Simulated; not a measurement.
## WO3, pressure series

Consider the hexagonal polymorph of WO$_{3}$, not the monoclinic room-temperature phase (space group P6/mmm, No. 191; a = 7.442 Å, c = 3.826 Å).

Cell and atoms are relaxed at each pressure within P6/mmm, which keeps W at the centre of its octahedron and bars octahedral tilts; with these freed, the volumes and the compressibility could differ.

Levels (PAW): PBE (420 eV, spin-orbit coupling left out); PBEsol (420 eV, without spin-orbit coupling).

The base cell above is that of PBE; each level relaxes its own structures.

```
case              volume per atom, PBE  volume per atom, PBEsol
----------------  --------------------  -----------------------
pressure −2 GPa               15.47 Å³                 15.14 Å³
pressure −1 GPa               15.38 Å³                 15.05 Å³
pressure 0.3 GPa              15.27 Å³                 14.95 Å³
pressure 0.7 GPa              15.23 Å³                 14.92 Å³
pressure 1.5 GPa              15.17 Å³                 14.85 Å³
pressure 3 GPa                15.04 Å³                 14.74 Å³
pressure 5 GPa                14.88 Å³                 14.59 Å³
pressure 7.5 GPa              14.69 Å³                 14.41 Å³
pressure 10 GPa               14.51 Å³                 14.24 Å³
```

PBE lies above PBEsol in every row, by 0.27 Å³ to 0.33 Å³. They put the cases in the same order.

Load acts through the strain it causes; cell and atoms are relaxed under it. No phonon test of stability was made. Competing high-pressure phases were not computed.
